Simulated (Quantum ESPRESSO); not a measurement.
**Quantum ESPRESSO run on BaZrO3 (Pm-3m, 5 atoms in the cell): self-consistent single point**

Level of theory: PBE, GBRV 1.5 ultrasoft (PBE) pseudopotentials (plane waves; Quantum ESPRESSO 7.5).

This input was run:

```fortran
&control
  calculation = 'scf',
  prefix = 'pwscf',
  outdir = './tmp/',
  pseudo_dir = './',
  tprnfor = .true.,
  tstress = .true.,
/
&system
  ibrav = 0,
  nat = 5,
  ntyp = 3,
  ecutwfc = 40,
  ecutrho = 320,
  occupations = 'fixed',
  nbnd = 22,
/
&electrons
  conv_thr = 1.0e-11,
/
ATOMIC_SPECIES
Ba   137.3270  ba_pbe_v1.uspp.F.UPF
Zr    91.2240  zr_pbe_v1.uspp.F.UPF
O     15.9990  o_pbe_v1.2.uspp.F.UPF
ATOMIC_POSITIONS alat
Ba    0.0000000000    0.0000000000    0.0000000000
Zr    0.5000000000    0.5000000000    0.5000000000
O     0.5000000000    0.0000000000    0.5000000000
O     0.0000000000    0.5000000000    0.5000000000
O     0.5000000000    0.5000000000    0.0000000000
K_POINTS automatic
8 8 8  0 0 0
CELL_PARAMETERS angstrom
   4.1462550000     0.0000000000     0.0000000000
   0.0000000000     4.1462550000     0.0000000000
   0.0000000000     0.0000000000     4.1462550000
```

The program printed (abridged):

```
     Message from routine setup:
     using ibrav=0 with symmetry is DISCOURAGED, use correct ibrav instead
     G-vector sticks info
     --------------------
     sticks:   dense  smooth     PW     G-vecs:    dense   smooth      PW
     Sum        1565     777    241                46585    16375    2801

     bravais-lattice index     =            0
     lattice parameter (alat)  =       7.8353  a.u.
     unit-cell volume          =     481.0217 (a.u.)^3
     number of atoms/cell      =            5
     number of atomic types    =            3
     number of electrons       =        40.00
     number of Kohn-Sham states=           22
     kinetic-energy cutoff     =      40.0000  Ry
     charge density cutoff     =     320.0000  Ry
     scf convergence threshold =      1.0E-11
     mixing beta               =       0.7000
     number of iterations used =            8  plain     mixing
     Exchange-correlation= SLA  PW   PBE  PBE
                           (   1   4   3   4   0   0   0)

     crystal axes: (cart. coord. in units of alat)
               a(1) = (   1.000000   0.000000   0.000000 )
               a(2) = (   0.000000   1.000000   0.000000 )
               a(3) = (   0.000000   0.000000   1.000000 )

     reciprocal axes: (cart. coord. in units 2 pi/alat)
               b(1) = (  1.000000  0.000000  0.000000 )
               b(2) = (  0.000000  1.000000  0.000000 )
               b(3) = (  0.000000  0.000000  1.000000 )

     ./ba_pbe_v1.uspp.F.UPF
     Pseudo is Ultrasoft + core correction, Zval = 10.0
     Using radial grid of  907 points,  7 beta functions with:
     Q(r) pseudized with  6 coefficients,  rinner =    1.700   1.700   1.700
                                                       1.700   1.700   1.700
                                                       1.700

     ./zr_pbe_v1.uspp.F.UPF
     Pseudo is Ultrasoft + core correction, Zval = 12.0
     Using radial grid of  887 points,  6 beta functions with:
     Q(r) pseudized with  6 coefficients,  rinner =    1.200   1.200   1.200
                                                       1.200   1.200

     ./o_pbe_v1.2.uspp.F.UPF
     Pseudo is Ultrasoft + core correction, Zval =  6.0
     Using radial grid of  737 points,  5 beta functions with:
     Q(r) pseudized with  8 coefficients,  rinner =    0.900   0.900   0.900
                                                       0.900   0.900

     atomic species   valence    mass     pseudopotential
     Ba               10.00   137.32700     Ba( 1.00)
     Zr               12.00    91.22400     Zr( 1.00)
     O                 6.00    15.99900     O ( 1.00)

     48 Sym. Ops., with inversion, found

   Cartesian axes

     site n.     atom                  positions (alat units)
         1        Ba     tau(   1) = (   0.0000000   0.0000000   0.0000000  )
         2        Zr     tau(   2) = (   0.5000000   0.5000000   0.5000000  )
         3        O      tau(   3) = (   0.5000000   0.0000000   0.5000000  )
         4        O      tau(   4) = (   0.0000000   0.5000000   0.5000000  )
         5        O      tau(   5) = (   0.5000000   0.5000000   0.0000000  )

     number of k points=    35
                       cart. coord. in units 2pi/alat
        k(    1) = (   0.0000000   0.0000000   0.0000000), wk =   0.0039062
        k(    2) = (   0.0000000   0.0000000   0.1250000), wk =   0.0234375
        k(    3) = (   0.0000000   0.0000000   0.2500000), wk =   0.0234375
   [... 32 lines left out ...]

     Dense  grid:    46585 G-vectors     FFT dimensions: (  45,  45,  45)

     Smooth grid:    16375 G-vectors     FFT dimensions: (  32,  32,  32)

     Initial potential from superposition of free atoms

     starting charge      39.9828, renormalised to      40.0000

     negative rho (up, down):  1.556E-01 0.000E+00

     Self-consistent Calculation

     iteration #  1     ecut=    40.00 Ry     beta= 0.70
     Davidson diagonalization with overlap
     ethr =  1.00E-02,  avg # of iterations =  2.0

     negative rho (up, down):  1.549E-01 0.000E+00

     total energy              =    -266.27816214 Ry
     estimated scf accuracy    <       1.58158730 Ry

     iteration #  2     ecut=    40.00 Ry     beta= 0.70
     Davidson diagonalization with overlap
     ethr =  3.95E-03,  avg # of iterations =  4.5

     negative rho (up, down):  1.533E-01 0.000E+00

     total energy              =    -266.30311261 Ry
     estimated scf accuracy    <       3.95628641 Ry

     iteration #  3     ecut=    40.00 Ry     beta= 0.70
     Davidson diagonalization with overlap
     ethr =  3.95E-03,  avg # of iterations =  3.0

     negative rho (up, down):  1.532E-01 0.000E+00

     total energy              =    -267.08084342 Ry
     estimated scf accuracy    <       0.02535574 Ry

   [... 11 blocks of this kind left out ...]

     iteration # 15     ecut=    40.00 Ry     beta= 0.70
     Davidson diagonalization with overlap
     ethr =  1.00E-13,  avg # of iterations =  4.9

     negative rho (up, down):  1.544E-01 0.000E+00

     total energy              =    -267.09037677 Ry
     estimated scf accuracy    <          2.7E-11 Ry

     iteration # 16     ecut=    40.00 Ry     beta= 0.70
     Davidson diagonalization with overlap
     ethr =  1.00E-13,  avg # of iterations =  1.7

     negative rho (up, down):  1.544E-01 0.000E+00

     End of self-consistent calculation

          k = 0.0000 0.0000 0.0000 (  2103 PWs)   bands (ev):

   -36.4189 -14.7088 -14.6319 -14.6319 -14.6319  -5.9835  -5.7296  -5.7296
     0.1383   0.1383   0.1383   9.0006   9.0006   9.0006   9.3389   9.3389
     9.3389  10.2141  10.2141  10.2141  13.6870  13.6870

          k = 0.0000 0.0000 0.1250 (  2040 PWs)   bands (ev):

   -36.4183 -14.7916 -14.6307 -14.6307 -14.5816  -5.9839  -5.7256  -5.6152
     0.1496   0.1496   0.1733   8.7493   8.9395   8.9395   9.1887   9.1887
     9.2211   9.7768  10.1611  10.1611  13.7384  14.0580

   [... 33 blocks of this kind left out ...]

     highest occupied, lowest unoccupied level (ev):    10.3790   13.6870

!    total energy              =    -267.09037677 Ry
     estimated scf accuracy    <          4.5E-12 Ry

     The total energy is the sum of the following terms:
     one-electron contribution =     -48.34564020 Ry
     hartree contribution      =      49.30060973 Ry
     xc contribution           =     -67.90352316 Ry
     ewald contribution        =    -200.14182314 Ry

     convergence has been achieved in  16 iterations

     negative rho (up, down):  1.544E-01 0.000E+00

     Forces acting on atoms (cartesian axes, Ry/au):

     atom    1 type  1   force =     0.00000000    0.00000000    0.00000000
   [... zero for the other atoms too ...]

     Total force =     0.000000     Total SCF correction =     0.000000

     negative rho (up, down):  1.544E-01 0.000E+00
          total   stress  (Ry/bohr**3)                   (kbar)     P=      104.39
   0.00070965   0.00000000   0.00000000          104.39        0.00        0.00
   0.00000000   0.00070965   0.00000000            0.00      104.39        0.00
   0.00000000   0.00000000   0.00070965            0.00        0.00      104.39

   JOB DONE.
```

The run converged in 16 iterations.

The starting cell comes from a database of computed structures (which also holds hypothetical and non-ambient phases and stackings), without a prior relaxation at this level. Its lattice was rescaled by a random factor within 2.5 % of one. With a pressure of about 10 GPa the cell is away from its equilibrium volume at this level.

Cost on one core of a shared machine: roughly 70 s.
